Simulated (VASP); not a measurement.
SiC: energy against volume

SiC (zinc blende, F-43m, 10.159 Å³/atom and stress up to 0.16 GPa in the relaxed cell, cube axes along x, y and z) under an equal strain ε along all three axes. LDA in VASP (plane waves, PAW), 600 eV, 12×12×12 Γ-centred mesh, Gaussian smearing 0.05 eV; ions are relaxed, or left where forces stay under 0.02 eV/Å, within the symmetry of each cell.

Here V stands for volume and E for E less E0.

| volume (Å³/atom) | E less E0 (meV/atom) | pressure (GPa) |
|---|---|---|
| 9.561 | 27.78 | 15.39 |
| 9.709 | 15.43 | 11.14 |
| 9.857 | 6.78 | 7.14 |
| 10.007 | 1.69 | 3.37 |
| 10.159 | 0.00 | -0.16 |
| 10.312 | 1.58 | -3.48 |
| 10.467 | 6.29 | -6.60 |
| 10.623 | 13.97 | -9.52 |
| 10.781 | 24.54 | -12.25 |
| 11.101 | ? | ? |

Task: Using the third-order Birch-Murnaghan form, a cubic in V^(-2/3), estimate the missing E at V = 11.101 from the other rows, showing the fit.

Result: With u = V^(-2/3) - 0.213, the rows have u = 0.008989, 0.006727, 0.004522, 0.002343, 0.000190, -0.001924, -0.004013, -0.006064, -0.008091. Least squares gives E = 0.017 - 119.50·u + 358589·u² - 165757·u³. Residuals (row less fit): -0.017, 0.040, -0.014, -0.013, -0.007, 0.004, 0.008, 0.005, -0.006; standard error 0.022 (degrees of freedom: 5). Its minimum lies at u = 0.000167, so V0 = (0.213167)^(-3/2) = 10.16. There d²E/du² = 717000 and d³E/du³ = -994500, so B0 = (4/9) × 10.16^(-7/3) × 717000 × 0.160218 = 228 GPa (the last factor turns the table's units into GPa). At the withheld row, u = -0.012048, so E = 0.017 - 119.50 × (-0.012048) + 358589 × (-0.012048)² - 165757 × (-0.012048)³ = 53.797 meV/atom. The calculation gives 53.76 meV/atom, 0.037 meV/atom below the prediction (0.1 % of the range of E in the table). The row lies outside the fitted rows, so this is an extrapolation. From the scatter of the fitted rows alone, a prediction at this place has a standard error of 0.090 meV/atom, so the miss is 0.4 times that.

Other structures, which can take over under pressure, weren't tried. The same form fitted to the pressure column gives B0' = 3.9. Rows are the converged runs of the series near zero and its far end; series whose fitted rows scatter by over a few per cent of the range, as at a crossing or softening among them, aren't shown in this form.
